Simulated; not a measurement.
Base system: C (space group P-3m1, No. 164; a cell from a computed database, its experimental status unchecked; two graphene layers with a wide vacuum above them along the Cartesian z axis; the base's density counts this vacuum in).

```yaml
crystal:
  lattice:
    - [2.45538, 0.00000, 0.00000]
    - [-1.22769, 2.12642, 0.00000]
    - [0.00000, 0.00000, 24.12528]
  atoms:
    - { symbol: C, position: [0.00000, 0.00000, 0.56977] }
    - { symbol: C, position: [0.00000, 0.00000, 0.43023] }
    - { symbol: C, position: [0.33333, 0.66667, 0.43022] }
    - { symbol: C, position: [0.66667, 0.33333, 0.56978] }
```

Computed with r2SCAN+rVV10, no spin-orbit coupling.

One change was made to it. Results:

```
quantity                             base       after
-----------------------------  ----------  ----------
density                        0.63 g/cm³  2.62 g/cm³
shortest interatomic distance     1.418 Å     1.407 Å
```

Question: Which of these changes matches the shifts?
(A) pressure 0.3 GPa
(B) pressure 10 GPa
(C) pressure 3 GPa
(D) pressure 1.5 GPa

Answer: B, pressure 10 GPa. For comparison, the density in the other runs: pressure 3 GPa gives 2.42 g/cm³; pressure 1.5 GPa gives 2.36 g/cm³; pressure 0.3 GPa gives 2.30 g/cm³.

The k-mesh was 15 × 15 × 2 in all runs. From pressure 0.3 GPa on, the vacuum has closed and the cell is AB-stacked graphite, so the large rise in density from the base is mostly lost vacuum; only the differences between the loaded runs show how graphite compresses. Load acts through the strain it causes; cell and atoms are relaxed under it. No phonon test of stability was made. Competing high-pressure phases were not computed. The base bilayer is not the bulk structure that C has at room temperature and ambient pressure, which is graphite.
